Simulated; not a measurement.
Starting geometry of a relaxation of a model of amorphous Zr$_{20}$O$_{37}$N$_{2}$, as a machine-learned potential (CHGNet) left it. It is a model cell: composition and starting density were chosen by hand, and all elements were melted together.

```yaml
crystal:
  lattice:
    - [9.10762, 0.00000, 0.00000]
    - [0.00000, 9.10762, 0.00000]
    - [0.00000, 0.00000, 9.10762]
  atoms:
    - { symbol: Zr, position: [0.09628, 0.52426, 0.23163] }
    - { symbol: Zr, position: [0.77756, 0.31852, 0.14726] }
    - { symbol: Zr, position: [0.42826, 0.04144, 0.98094] }
    - { symbol: Zr, position: [0.41594, 0.37807, 0.09685] }
    - { symbol: Zr, position: [0.42740, 0.82324, 0.33741] }
    - { symbol: Zr, position: [0.24691, 0.62595, 0.89321] }
    - { symbol: Zr, position: [0.92660, 0.30087, 0.50265] }
    - { symbol: Zr, position: [0.70186, 0.65385, 0.04832] }
    - { symbol: Zr, position: [0.51372, 0.79810, 0.72259] }
    - { symbol: Zr, position: [0.10373, 0.25608, 0.88593] }
    - { symbol: Zr, position: [0.99571, 0.64197, 0.63740] }
    - { symbol: Zr, position: [0.69418, 0.56892, 0.39678] }
    - { symbol: Zr, position: [0.79143, 0.91947, 0.37246] }
    - { symbol: Zr, position: [0.54775, 0.17314, 0.52091] }
    - { symbol: Zr, position: [0.14351, 0.12685, 0.27232] }
    - { symbol: Zr, position: [0.03054, 0.88660, 0.01189] }
    - { symbol: Zr, position: [0.20890, 0.99588, 0.61373] }
    - { symbol: Zr, position: [0.80108, 0.08243, 0.79783] }
    - { symbol: Zr, position: [0.31007, 0.46690, 0.54381] }
    - { symbol: Zr, position: [0.62171, 0.46717, 0.74419] }
    - { symbol: O, position: [0.17756, 0.07758, 0.05281] }
    - { symbol: O, position: [0.81890, 0.84833, 0.00863] }
    - { symbol: O, position: [0.86514, 0.73183, 0.46480] }
    - { symbol: O, position: [0.34039, 0.24847, 0.90457] }
    - { symbol: O, position: [0.14865, 0.47451, 0.73506] }
    - { symbol: O, position: [0.32133, 0.85400, 0.84415] }
    - { symbol: O, position: [0.78060, 0.01915, 0.58192] }
    - { symbol: O, position: [0.71123, 0.43776, 0.95234] }
    - { symbol: O, position: [0.53791, 0.42066, 0.51407] }
    - { symbol: O, position: [0.03222, 0.71393, 0.84557] }
    - { symbol: O, position: [0.89585, 0.19324, 0.99023] }
    - { symbol: O, position: [0.26656, 0.97409, 0.38032] }
    - { symbol: O, position: [0.31150, 0.61630, 0.36028] }
    - { symbol: O, position: [0.41974, 0.89242, 0.13252] }
    - { symbol: O, position: [0.32840, 0.23771, 0.56464] }
    - { symbol: O, position: [0.56768, 0.73101, 0.50931] }
    - { symbol: O, position: [0.73865, 0.26497, 0.38579] }
    - { symbol: O, position: [0.64403, 0.23566, 0.72127] }
    - { symbol: O, position: [0.05670, 0.11923, 0.49094] }
    - { symbol: O, position: [0.14073, 0.71498, 0.10797] }
    - { symbol: O, position: [0.96326, 0.97536, 0.23545] }
    - { symbol: O, position: [0.07314, 0.48247, 0.46763] }
    - { symbol: O, position: [0.14709, 0.78973, 0.58068] }
    - { symbol: O, position: [0.44327, 0.58787, 0.01383] }
    - { symbol: O, position: [0.94171, 0.26503, 0.72343] }
    - { symbol: O, position: [0.27698, 0.32472, 0.26529] }
    - { symbol: O, position: [0.05060, 0.02203, 0.80340] }
    - { symbol: O, position: [0.56132, 0.20064, 0.08932] }
    - { symbol: O, position: [0.68791, 0.67935, 0.80768] }
    - { symbol: O, position: [0.59406, 0.46373, 0.21812] }
    - { symbol: O, position: [0.60319, 0.97606, 0.85726] }
    - { symbol: O, position: [0.16621, 0.43807, 0.02708] }
    - { symbol: O, position: [0.98952, 0.29783, 0.26111] }
    - { symbol: O, position: [0.43732, 0.98247, 0.60982] }
    - { symbol: O, position: [0.65492, 0.75609, 0.25347] }
    - { symbol: O, position: [0.58260, 0.01043, 0.36419] }
    - { symbol: O, position: [0.80521, 0.49162, 0.59618] }
    - { symbol: N, position: [0.41316, 0.57864, 0.72229] }
    - { symbol: N, position: [0.86255, 0.54233, 0.19464] }
```

Calculation: PBE, scalar-relativistic without spin-orbit coupling (plane waves to 420 eV, PAW). Sampling: the zone centre alone; Fermi-Dirac width 0.02 eV; no spin polarisation. The cell may change its volume, not its shape.

Cut-offs for bonds: Zr-Zr 3.41 Å, Zr-O 2.72 Å, Zr-N 2.71 Å, O-O 1.58 Å, O-N 1.64 Å, N-N 1.70 Å. Two cations that share two anions don't count as bonded, nor two that share one unless they lie closer than Zr-Zr 3.32 Å.

### Question
What does the relaxation do?

### Answer
The energy falls by 28 meV/atom in 51 steps, and the largest force component goes from 0.49 to 0.028 eV/Å. Self-consistency was reached. The volume changes by -4.6 %, to 720.9 Å³ (the energy change holds a step of up to some meV/atom where a fresh plane-wave basis is taken at the new cell). Stress components of up to 1.8 GPa stay. Mean coordination at one set of cut-offs (metal atoms count anions alone where O, N, F or Cl are present): Zr 6.35 to 6.55, O 3.22 to 3.38, N 4.00 to 3.00.

### Question
How do the atoms move (Å, apart from the cell's own change and a common shift)?

### Answer

```tsv
atom	dx	dy	dz
O46	0.83	-0.81	0.07
Zr9	0.63	0.44	-0.72
Zr14	-0.88	-0.05	-0.34
O51	-0.38	-0.84	0.15
O35	-0.87	0.11	-0.04
Zr8	-0.33	0.51	-0.56
O27	0.01	-0.51	0.56
O37	0.50	-0.51	-0.23
Zr5	-0.10	-0.43	-0.58
O53	0.69	-0.01	0.15
O56	0.11	-0.17	0.66
O22	0.02	0.56	-0.39
O54	-0.24	0.29	0.54
O44	-0.02	0.47	0.44
O49	0.39	-0.07	-0.50
O28	-0.56	0.31	0.04
O26	-0.57	0.17	0.21
O39	-0.32	-0.52	-0.04
O34	-0.19	0.56	0.12
Zr13	0.32	0.45	0.20
O29	-0.41	-0.35	0.19
O36	-0.29	-0.25	-0.35
Zr12	0.27	0.24	-0.34
O43	0.04	-0.38	0.23
O57	-0.13	-0.17	-0.38
O31	0.18	0.39	0.03
Zr17	-0.19	-0.32	0.19
O48	0.30	-0.02	-0.29
O52	0.36	0.05	0.19
Zr11	-0.36	-0.06	0.18
O32	0.22	-0.14	0.31
O50	0.02	-0.25	0.31
O55	-0.01	0.13	-0.36
Zr15	0.28	-0.26	-0.02
Zr19	-0.13	0.26	0.20
Zr7	0.34	-0.05	-0.06
Zr3	-0.14	0.03	-0.30
O33	-0.10	-0.29	-0.11
O40	0.18	0.16	0.19
O30	-0.16	-0.11	0.23
Zr18	0.03	0.19	0.23
Zr4	0.27	0.02	-0.03
Zr20	-0.04	-0.14	-0.19
O42	-0.10	0.18	0.10
N58	0.08	0.11	0.18
O38	-0.07	-0.11	0.18
Zr10	0.10	0.19	-0.06
O25	-0.06	0.06	0.20
O41	0.14	-0.07	-0.15
O21	0.02	0.19	-0.10
O47	-0.05	0.20	-0.02
O24	0.11	0.11	-0.12
O23	0.02	0.18	-0.02
Zr6	0.07	0.15	0.05
Zr16	0.11	0.09	-0.08
O45	-0.03	0.13	-0.04
N59	0.08	-0.11	0.00
Zr1	0.02	0.10	0.04
Zr2	0.02	-0.02	0.05
```
